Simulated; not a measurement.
# A computed series for hypothetical fluorite HfGe2: response to strain

Base system: HfGe2 in the fluorite structure (space group Fm-3m, No. 225; a = 6.357 Å; a hypothetical phase, not in the database extracts checked; relaxed with 0.1 eV smearing). Axes: x, y, z lie along the cube axes.

Strains are applied to the cell and any free atomic positions relax; under biaxial strain the out-of-plane vector relaxes too; under stress the whole cell relaxes.

Computed with DFT with PBEsol, PAW potentials and a 420 eV plane-wave cutoff, scalar-relativistic without spin-orbit coupling, earlier PAW set.

Notes on the quantities. pressure: mean of the normal stresses, compression positive; energy relative to the base: free energy F.

```csv
variant,pressure,space group,energy relative to the base,shortest interatomic distance
base,0.0 GPa,Fm-3m (No. 225),0 meV/atom,2.753 Å
"biaxial strain +0.13 %, plane normal [001], relaxed out of plane",1.1 GPa,I4/mmm (No. 139),-0.3 meV/atom,2.741 Å
"biaxial strain +3.07 %, plane normal [001], relaxed out of plane",3.7 GPa,I4/mmm (No. 139),-41 meV/atom,2.722 Å
"biaxial strain −4.95 %, plane normal [110], relaxed out of plane",-2.5 GPa,Immm (No. 71),-77 meV/atom,2.513 Å
"biaxial strain +0.79 %, plane normal [110], relaxed out of plane",0.6 GPa,Immm (No. 71),-1.3 meV/atom,2.745 Å
"biaxial strain −0.26 %, plane normal [111], relaxed out of plane",-0.3 GPa,R-3m (No. 166),-0.1 meV/atom,2.754 Å
isotropic strain +0.47 %,-1.2 GPa,Fm-3m (No. 225),+1.1 meV/atom,2.766 Å
isotropic strain +4.15 %,-8.2 GPa,Fm-3m (No. 225),+79 meV/atom,2.867 Å
uniaxial strain ε_yy = −0.59 %,0.5 GPa,I4/mmm (No. 139),0.0 meV/atom,2.747 Å
"uniaxial stress, 1 GPa compression along x",–,I4/mmm (No. 139),-73 meV/atom,2.690 Å
```

A biaxial case was relaxed in a doubled cell and then solved in the primitive one. Stability under load was not tested beyond the relaxation. All final runs are without spin polarisation. Under biaxial strain +0.13 %, plane normal [001], relaxed out of plane, biaxial strain +3.07 %, plane normal [001], relaxed out of plane and biaxial strain −4.95 %, plane normal [110], relaxed out of plane and more the cell ends below the base's energy or with stress of the wrong sign: the atoms slid into a distortion or the cell is elastically unstable, so the base is not a stable minimum at this level. Under uniaxial stress, 1 GPa compression along x the cell changed shape so far that it is another structure.
